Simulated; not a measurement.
Cell and atoms of amorphous hafnium silicate (Hf10Si10O40): The frame is taken from the quench, at a set temperature of 300 K (the stretch ran at a mean of 445 K), run with the CHGNet potential and a short-range wall. O atoms were pushed apart under 1.9 Å during the dynamics, to hinder bonds among them. The volume is set by the preparation, not predicted. It is a model cell: composition and starting density were chosen by hand, and all elements were melted together. The stretch lasted under a few ps.

```
CELL_PARAMETERS angstrom
      9.29487     0.00000     0.00000
      0.00000     9.29487     0.00000
      0.00000     0.00000     9.29487
ATOMIC_POSITIONS crystal
  Hf 0.15587 0.83431 0.39424
  Hf 0.72833 0.15821 0.91067
  Hf 0.86891 0.52017 0.07982
  Hf 0.70217 0.58636 0.69312
  Hf 0.01991 0.40027 0.76271
  Hf 0.85090 0.91133 0.15036
  Hf 0.54900 0.82583 0.40826
  Hf 0.35813 0.45295 0.57257
  Hf 0.35627 0.80279 0.74505
  Hf 0.04837 0.01757 0.77964
  Si 0.13179 0.39359 0.28946
  Si 0.35766 0.07096 0.56818
  Si 0.13583 0.10370 0.13474
  Si 0.70148 0.25638 0.24758
  Si 0.47271 0.08892 0.15833
  Si 0.04498 0.67910 0.90513
  Si 0.58177 0.70413 0.00522
  Si 0.71647 0.30589 0.57030
  Si 0.34842 0.60261 0.21499
  Si 0.85440 0.84636 0.47968
  O  0.69057 0.18634 0.69697
  O  0.85181 0.34871 0.91818
  O  0.76677 0.24799 0.41580
  O  0.06380 0.50385 0.95450
  O  0.26684 0.44037 0.19414
  O  0.43940 0.63367 0.36689
  O  0.26419 0.01615 0.71434
  O  0.17349 0.78795 0.87000
  O  0.59313 0.42951 0.56371
  O  0.69169 0.75371 0.13851
  O  0.67972 0.58998 0.91263
  O  0.96756 0.92119 0.59196
  O  0.30480 0.08040 0.11372
  O  0.51348 0.82743 0.89516
  O  0.95335 0.73807 0.03649
  O  0.22957 0.72724 0.22222
  O  0.54173 0.11708 0.99337
  O  0.18230 0.42210 0.44840
  O  0.40127 0.24382 0.57777
  O  0.24231 0.74809 0.56125
  O  0.05854 0.95793 0.20841
  O  0.77971 0.12994 0.15598
  O  0.70219 0.41445 0.17827
  O  0.09481 0.22658 0.25275
  O  0.22468 0.46314 0.72589
  O  0.48086 0.93879 0.58663
  O  0.07937 0.11155 0.97482
  O  0.52913 0.22050 0.26263
  O  0.83750 0.42234 0.62865
  O  0.95380 0.74773 0.36657
  O  0.98519 0.48302 0.24329
  O  0.50037 0.93317 0.23548
  O  0.73448 0.74849 0.54792
  O  0.48585 0.65088 0.66770
  O  0.27898 0.02236 0.42151
  O  0.93062 0.62605 0.77479
  O  0.84728 0.97861 0.90988
  O  0.75877 0.94774 0.37340
  O  0.01966 0.19134 0.70449
  O  0.45391 0.61773 0.08196
```

Level of theory: PBE (plane waves to 420 eV, PAW). Sampling: the zone centre alone; Fermi-Dirac width 0.02 eV; no spin polarisation.

Task: What static pressure (without the ions' kinetic part) does the frame have on this sampling and cutoff?

Result: 2.39 GPa

Task: Give the forces on the atoms.

Result: 
```
atom     Fx     Fy     Fz
----  -----  -----  -----
Hf1    0.00   0.29  -1.21
Hf2    1.12   0.54  -0.83
Hf3   -1.63  -1.00  -0.74
Hf4   -0.01   0.68   0.51
Hf5   -0.44   0.06   0.20
Hf6    0.47   0.34  -0.34
Hf7    0.04  -0.17  -0.02
Hf8    0.03   0.81  -1.24
Hf9    0.06   0.83  -0.35
Hf10   0.34  -2.88   1.88
Si11  -1.62  -0.29  -0.84
Si12  -0.51   1.55   0.50
Si13   0.23  -0.34   1.02
Si14  -0.13   0.81   2.17
Si15  -1.08   0.32  -1.66
Si16  -0.01  -1.62  -1.26
Si17  -0.28   1.24  -0.29
Si18   0.23  -1.61   0.27
Si19  -0.97  -1.31   0.40
Si20   3.45   0.75  -0.53
O21    0.11   0.27   0.04
O22   -0.29  -0.43   0.61
O23   -0.30   0.05  -0.96
O24    1.03   1.27   0.93
O25    2.40   2.06  -0.81
O26    0.98  -0.18   0.25
O27    0.30   0.03  -0.11
O28   -0.11   0.09  -0.51
O29   -0.36   0.96   0.59
O30    0.47  -0.18  -0.19
O31   -0.06   0.02  -0.32
O32   -0.33  -0.50  -0.75
O33    0.63   0.34   0.73
O34    0.44  -1.03   1.12
O35   -1.19   0.11   1.44
O36   -0.48   0.44   0.58
O37   -0.05  -0.06   1.08
O38    0.34   0.36   1.68
O39   -0.66  -2.42   0.02
O40    0.12  -0.46   0.43
O41   -0.55   0.65   0.09
O42    0.64  -0.76  -1.28
O43    0.92   0.11  -0.41
O44    0.01  -0.06  -0.41
O45   -0.30  -0.05   1.02
O46    0.82   0.07  -0.52
O47   -0.26   0.52  -0.79
O48   -0.61  -1.03  -0.18
O49    1.05   0.17  -0.10
O50   -0.85   1.23   0.54
O51    0.82  -0.61   0.69
O52    0.38  -0.04   0.57
O53   -2.39  -1.42   0.90
O54    0.55  -1.51  -0.17
O55   -0.75  -0.43  -0.11
O56    0.16   0.85  -0.85
O57   -0.52  -0.02   0.55
O58   -0.81  -0.78  -0.61
O59   -0.62   3.73  -1.51
O60   -0.01  -0.35  -0.89
```
(forces in eV/Å)
